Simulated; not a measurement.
A geometry from early in the relaxation of H2O on the 1x1 (110) surface of 3C silicon carbide (cut with top plane C + Si), one in a 2x2 cell, started at the site 'bridge C-Si (span 3.9 Å)'.

Host crystal: 3C silicon carbide, with a band gap (PBE, scalar-relativistic without spin-orbit coupling).

```yaml
crystal:
  lattice:
    - [6.19426, 0.00000, 0.00000]
    - [0.00000, 8.76000, 0.00000]
    - [0.00000, 0.00000, 27.00000]
  atoms:
    - { symbol: C, position: [0.00000, 0.36841, 0.35704] }
    - { symbol: C, position: [0.00000, 0.86841, 0.35704] }
    - { symbol: C, position: [0.50000, 0.36841, 0.35704] }
    - { symbol: C, position: [0.50000, 0.86841, 0.35704] }
    - { symbol: Si, position: [0.25000, 0.27125, 0.36602] }
    - { symbol: Si, position: [0.25000, 0.77125, 0.36602] }
    - { symbol: Si, position: [0.75000, 0.27125, 0.36602] }
    - { symbol: Si, position: [0.75000, 0.77125, 0.36602] }
    - { symbol: C, position: [0.25000, 0.11854, 0.41341] }
    - { symbol: C, position: [0.25000, 0.61854, 0.41341] }
    - { symbol: C, position: [0.75000, 0.11854, 0.41341] }
    - { symbol: C, position: [0.75000, 0.61854, 0.41341] }
    - { symbol: Si, position: [0.00000, 0.99658, 0.41191] }
    - { symbol: Si, position: [0.00000, 0.49658, 0.41191] }
    - { symbol: Si, position: [0.50000, 0.99658, 0.41191] }
    - { symbol: Si, position: [0.50000, 0.49658, 0.41191] }
    - { symbol: C, position: [0.00000, 0.37268, 0.47117] }
    - { symbol: C, position: [0.00000, 0.87268, 0.47117] }
    - { symbol: C, position: [0.50000, 0.37268, 0.47117] }
    - { symbol: C, position: [0.50000, 0.87268, 0.47117] }
    - { symbol: Si, position: [0.25000, 0.24764, 0.47189] }
    - { symbol: Si, position: [0.25000, 0.74764, 0.47189] }
    - { symbol: Si, position: [0.75000, 0.24764, 0.47189] }
    - { symbol: Si, position: [0.75000, 0.74764, 0.47189] }
    - { symbol: C, position: [0.25000, 0.12267, 0.52883] }
    - { symbol: C, position: [0.25000, 0.62267, 0.52883] }
    - { symbol: C, position: [0.75000, 0.12267, 0.52883] }
    - { symbol: C, position: [0.75000, 0.62267, 0.52883] }
    - { symbol: Si, position: [0.00000, 0.99762, 0.52811] }
    - { symbol: Si, position: [0.00000, 0.49762, 0.52811] }
    - { symbol: Si, position: [0.50000, 0.99762, 0.52811] }
    - { symbol: Si, position: [0.50000, 0.49762, 0.52811] }
    - { symbol: C, position: [0.00000, 0.36850, 0.58659] }
    - { symbol: C, position: [0.00000, 0.86850, 0.58659] }
    - { symbol: C, position: [0.50000, 0.36850, 0.58659] }
    - { symbol: C, position: [0.50000, 0.86850, 0.58659] }
    - { symbol: Si, position: [0.25000, 0.24654, 0.58809] }
    - { symbol: Si, position: [0.25000, 0.74654, 0.58809] }
    - { symbol: Si, position: [0.75000, 0.24654, 0.58809] }
    - { symbol: Si, position: [0.75000, 0.74654, 0.58809] }
    - { symbol: C, position: [0.25000, 0.11836, 0.64296] }
    - { symbol: C, position: [0.25000, 0.61836, 0.64296] }
    - { symbol: C, position: [0.75000, 0.11836, 0.64296] }
    - { symbol: C, position: [0.75000, 0.61836, 0.64296] }
    - { symbol: Si, position: [0.00000, 0.02120, 0.63398] }
    - { symbol: Si, position: [0.00000, 0.52120, 0.63398] }
    - { symbol: Si, position: [0.50000, 0.02120, 0.63398] }
    - { symbol: Si, position: [0.50000, 0.52120, 0.63398] }
    - { symbol: O, position: [0.12500, 0.31978, 0.67407] }
    - { symbol: H, position: [0.22186, 0.40768, 0.67963] }
    - { symbol: H, position: [0.22186, 0.23188, 0.67963] }
```

Model: 51-atom slab, 7.7 Å thick at the start under the adsorbate (thin: gaps and levels are the slab's own), 3x3x1 mesh, Fermi-Dirac 0.01 eV, dipole correction, one frame; no symmetry held; no spin, no spin-orbit, no U, no dispersion correction.

### Question
Which of the free atoms feel forces over three tenths of the largest in PBE, and what are they? Held atoms (counted from 1): 1, 2, 3, 4, 5, 6, 7, 8, 9, 10, 11, 12, 13, 14, 15, 16, 17, 18, 19, 20, 21, 22, 23, 24.

### Answer


```json
[
 {"atom": "O49", "Fx (eV/Å)": "-2.30", "Fy": "6.48", "Fz": "2.78"},
 {"atom": "C41", "Fx (eV/Å)": "1.71", "Fy": "-3.68", "Fz": "-1.00"},
 {"atom": "H51", "Fx (eV/Å)": "0.86", "Fy": "-2.20", "Fz": "0.20"}
]
```
